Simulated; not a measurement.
We look at the formation energy of RbAl13 (Pm-3m) from the elements. Reaction: Rb (bcc) + 13 Al (fcc) → RbAl13 (Pm-3m). A negative value means that the right-hand side lies lower. The value is per atom of the solid.

RbAl13 (Pm-3m), 14 atoms in the cell; this is a structure built by hand that this text hasn't matched to a measured one, k-point mesh 6×6×6 on the run's own vectors.
```xyz
14
Lattice="6.5853 0.0000 0.0000 0.0000 6.5853 0.0000 0.0000 0.0000 6.5853" Properties=species:S:1:pos:R:3 pbc="T T T"
Rb     0.0000     0.0000     0.0000
Al     3.2926     3.2926     3.2926
Al     3.2926     1.3436     1.3436
Al     1.3436     1.3436     3.2926
Al     1.3436     3.2926     1.3436
Al     3.2926     1.3436     5.2417
Al     1.3436     5.2417     3.2926
Al     5.2417     3.2926     1.3436
Al     3.2926     5.2417     1.3436
Al     5.2417     1.3436     3.2926
Al     1.3436     3.2926     5.2417
Al     3.2926     5.2417     5.2417
Al     5.2417     5.2417     3.2926
Al     5.2417     3.2926     5.2417
```

Rb (bcc, Im-3m), 1 atom in the cell, k-point mesh 16×16×16 on the run's own vectors. Conventional cell: a = 5.5850 Å, b = 5.5850 Å, c = 5.5850 Å, α = 90.00°, β = 90.00°, γ = 90.00°.

Al (fcc, Fm-3m), 1 atom in the cell, k-point mesh 26×26×26 on the run's own vectors. Conventional cell: a = 3.9834 Å, b = 3.9834 Å, c = 3.9834 Å, α = 90.00°, β = 90.00°, γ = 90.00°.

Plane-wave PAW calculations with the program, its default PAW set, cutoff 420 eV, 500 eV for r2SCAN. The structures are at rest with PBE+D3(BJ); other levels are single points on them. Neutral cells; Fermi-Dirac smearing of at most 0.10 eV in the solids, energies taken to zero width. The lattices are those relaxed with PBE+D3(BJ), so at other levels the solids can be strained, which adds to the spread. A dispersion term (D3(BJ), or D4 for r2SCAN) was computed beside these levels and is taken off wherever the name lacks it. No zero-point or thermal terms. No structure search was made; lower ones may exist.

Problem. What value does PBE+D3(BJ) give?

Solution. 0.21 eV/atom, for Rb (bcc) + 13 Al (fcc) → RbAl13 (Pm-3m).

Problem. How does the value move with the functional?

Solution. 
| Level | value (eV/atom) | less PBE+D3(BJ) |
|---|---|---|
| r2SCAN | 0.18 | -0.03 |
| r2SCAN+D4 | 0.20 | -0.01 |

The levels span 0.03 eV/atom, from r2SCAN (0.18) to PBE+D3(BJ) (0.21).
